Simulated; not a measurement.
Cell and atoms of amorphous Si₂₇O₂₄N₂₀:

```yaml
crystal:
  lattice:
    - [9.44603, 0.06180, 0.10326]
    - [0.06180, 9.52700, 0.09870]
    - [0.10326, 0.09870, 9.68398]
  atoms:
    - { symbol: Si, position: [0.04451, 0.98193, 0.04485] }
    - { symbol: Si, position: [0.45108, 0.42864, 0.55825] }
    - { symbol: Si, position: [0.98337, 0.63899, 0.74638] }
    - { symbol: Si, position: [0.64084, 0.88802, 0.69943] }
    - { symbol: Si, position: [0.31495, 0.87147, 0.38451] }
    - { symbol: Si, position: [0.60976, 0.80444, 0.36041] }
    - { symbol: Si, position: [0.45915, 0.69562, 0.87750] }
    - { symbol: Si, position: [0.75900, 0.01815, 0.19825] }
    - { symbol: Si, position: [0.16021, 0.06802, 0.51357] }
    - { symbol: Si, position: [0.62858, 0.12773, 0.88185] }
    - { symbol: Si, position: [0.55274, 0.22997, 0.10123] }
    - { symbol: Si, position: [0.26266, 0.11510, 0.21799] }
    - { symbol: Si, position: [0.20158, 0.40064, 0.11614] }
    - { symbol: Si, position: [0.92090, 0.49243, 0.03456] }
    - { symbol: Si, position: [0.40913, 0.63710, 0.18957] }
    - { symbol: Si, position: [0.68460, 0.51005, 0.24272] }
    - { symbol: Si, position: [0.55954, 0.21223, 0.34190] }
    - { symbol: Si, position: [0.91770, 0.22689, 0.87387] }
    - { symbol: Si, position: [0.20665, 0.74667, 0.68863] }
    - { symbol: Si, position: [0.90649, 0.50883, 0.48198] }
    - { symbol: Si, position: [0.38788, 0.37281, 0.86851] }
    - { symbol: Si, position: [0.67959, 0.64695, 0.64158] }
    - { symbol: Si, position: [0.21235, 0.62862, 0.42263] }
    - { symbol: Si, position: [0.96259, 0.96708, 0.74244] }
    - { symbol: Si, position: [0.01953, 0.25417, 0.59871] }
    - { symbol: Si, position: [0.33971, 0.21099, 0.59464] }
    - { symbol: Si, position: [0.24077, 0.82256, 0.09659] }
    - { symbol: O, position: [0.33984, 0.51844, 0.46185] }
    - { symbol: O, position: [0.01119, 0.31190, 0.75582] }
    - { symbol: O, position: [0.76213, 0.20812, 0.80405] }
    - { symbol: O, position: [0.34136, 0.48050, 0.17267] }
    - { symbol: O, position: [0.07727, 0.80666, 0.03904] }
    - { symbol: O, position: [0.58916, 0.51283, 0.59704] }
    - { symbol: O, position: [0.30411, 0.04219, 0.61857] }
    - { symbol: O, position: [0.73976, 0.85527, 0.25318] }
    - { symbol: O, position: [0.93098, 0.02623, 0.16603] }
    - { symbol: O, position: [0.45586, 0.52646, 0.88548] }
    - { symbol: O, position: [0.79784, 0.93048, 0.74182] }
    - { symbol: O, position: [0.77715, 0.55188, 0.10456] }
    - { symbol: O, position: [0.90533, 0.33972, 0.50674] }
    - { symbol: O, position: [0.16280, 0.25774, 0.20192] }
    - { symbol: O, position: [0.14561, 0.58156, 0.70096] }
    - { symbol: O, position: [0.90800, 0.32300, 0.00932] }
    - { symbol: O, position: [0.06484, 0.50702, 0.12357] }
    - { symbol: O, position: [0.93054, 0.58341, 0.89420] }
    - { symbol: O, position: [0.78803, 0.53817, 0.37059] }
    - { symbol: O, position: [0.33917, 0.77426, 0.78313] }
    - { symbol: O, position: [0.23818, 0.36156, 0.95604] }
    - { symbol: O, position: [0.70361, 0.11021, 0.33441] }
    - { symbol: O, position: [0.05906, 0.56014, 0.41787] }
    - { symbol: O, position: [0.55303, 0.02161, 0.77065] }
    - { symbol: N, position: [0.50638, 0.25483, 0.93430] }
    - { symbol: N, position: [0.39717, 0.74196, 0.04080] }
    - { symbol: N, position: [0.62034, 0.34599, 0.22333] }
    - { symbol: N, position: [0.04617, 0.81036, 0.74311] }
    - { symbol: N, position: [0.56037, 0.63950, 0.27985] }
    - { symbol: N, position: [0.66872, 0.08774, 0.05503] }
    - { symbol: N, position: [0.18036, 0.24997, 0.51570] }
    - { symbol: N, position: [0.00072, 0.06955, 0.59947] }
    - { symbol: N, position: [0.26286, 0.72903, 0.26716] }
    - { symbol: N, position: [0.22398, 0.00406, 0.08596] }
    - { symbol: N, position: [0.43233, 0.16962, 0.22181] }
    - { symbol: N, position: [0.20118, 0.01061, 0.35579] }
    - { symbol: N, position: [0.36702, 0.34867, 0.70004] }
    - { symbol: N, position: [0.61656, 0.73000, 0.79251] }
    - { symbol: N, position: [0.85736, 0.59721, 0.62982] }
    - { symbol: N, position: [0.99064, 0.05992, 0.89342] }
    - { symbol: N, position: [0.48755, 0.26236, 0.49388] }
    - { symbol: N, position: [0.23811, 0.77459, 0.51860] }
    - { symbol: N, position: [0.47588, 0.91637, 0.35209] }
    - { symbol: N, position: [0.64893, 0.79738, 0.54056] }
```

Methods: PBE, scalar-relativistic without spin-orbit coupling; r2SCAN, scalar-relativistic without spin-orbit coupling; HSE06, scalar-relativistic without spin-orbit coupling. Neutral PBE cell, relaxed on the zone centre alone, then run for its pressure and energy: sampling: a 2×2×2 Γ-centred mesh; Fermi-Dirac width 0.02 eV; no spin polarisation. Exact exchange is cut at the faces of this 9 Å cell, which leaves hybrid gaps a finite-size error.

A CHGNet melt-quench gave the starting glass, which DFT then relaxed. O and N atoms were pushed apart under 1.9 Å during the dynamics, to hinder bonds among them. The hot cell started wider than the set density and was brought back towards it in steps. It is the lowest in DFT energy of 2 quenches. It is a model cell: composition and starting density were chosen by hand, and all elements were melted together. No dispersion term was used. Its density started from a set value of 2.71 and ended at 2.71 g/cm³. The quench (nominally 150 K/ps over its main leg) was far faster than any real one, so the model tends to hold more defects than a real film. One small periodic cell is one sample of the glass; other quenches scatter about these values. The volume was held where the preparation left it and the shape relaxed.

Task: Give the pressure and the spacing of the highest filled and lowest empty levels.

Result: 
| Item | Value |
|---|---|
| Pressure on a 2×2×2 Γ-centred mesh | 5.54 GPa |
| Largest force and stress component on that mesh (the relaxation ran on the zone centre alone) | 0.08 eV/Å and 5.6 GPa |
| Level gap on a 2×2×2 Γ-centred mesh (PBE) | 3.29 eV |
| Level gap at the zone centre (PBE) | 3.32 eV |
| Level gap at the zone centre (r2SCAN) | 3.80 eV |
| Level gap at the zone centre (HSE06) | 4.74 eV |
| Distance between the nearest levels spread over more than a fifth of the atoms or a third of the atoms of their main element (six at least) (PBE, zone centre) | 3.94 eV |

Task: At PBE and the zone centre, how localised are the states just below and above the Fermi level (participation number: the atoms over which a state spreads)?

Result: The highest filled state is spread over 4.9 atoms' worth, largest on N70, with weights by element (charge in smoothed Voronoi cells) N 0.83, Si 0.11, O 0.06. The lowest empty state is spread over 50.0 atoms' worth, largest on Si4, with weights by element (charge in smoothed Voronoi cells) Si 0.39, O 0.33, N 0.28.

At PBE the levels at the filled edge of the gap are localised (band-tail or defect states), and the nearest spread-out levels lie 3.9 eV apart at the zone centre.

Cut-offs for bonds: Si-Si 2.60 Å, Si-O 1.90 Å, Si-N 2.04 Å, O-O 1.58 Å, O-N 1.64 Å, N-N 1.70 Å. Two cations that share two anions don't count as bonded, nor two that share one unless they lie closer than Si-Si 2.38 Å.

Added carriers, by PBE, scalar-relativistic without spin-orbit coupling run with an electronic-structure code on the zone centre alone. Charged cells keep the cell fixed and stand in a uniform background, with no image correction, at a width of 0.01 eV; where the count is odd the moment is locked at 1 μB, unless the neutral cell bore moments. Each starts from the undistorted neutral geometry alone. PBE's self-interaction favours spread-out carriers, so it can miss traps that a hybrid finds.

Task: What happens at PBE when the cell takes an extra electron and the atoms relax?

Result: Relaxation lowers the charged cell by 0.45 eV. The largest moves are Si4 0.35 Å, O51 0.29 Å, N71 0.28 Å, N65 0.26 Å. The level that holds the added charge spreads over 4.2 atoms' worth, most on Si4 (weight 0.45): a localised (trapped) carrier, which neighbours of that atom can share. No bond crosses its cut-off with a change of over 0.15 Å. Made neutral again at that geometry, the cell lies +1.35 eV from the neutral start.

Task: What happens at PBE when the cell takes a hole and the atoms relax?

Result: Relaxation lowers the charged cell by 0.38 eV. The largest moves are N70 0.22 Å, N62 0.19 Å, N54 0.09 Å, O35 0.08 Å. The level that was emptied spreads over 4.5 atoms' worth, most on N70 (weight 0.42): a localised (trapped) carrier, which neighbours of that atom can share. No bond crosses its cut-off with a change of over 0.15 Å. Made neutral again at that geometry, the cell lies +0.48 eV from the neutral start.

A PBE run started with 1 μB on atoms that lack a bond or may hold spare charge lost its moments; other starts weren't tried.
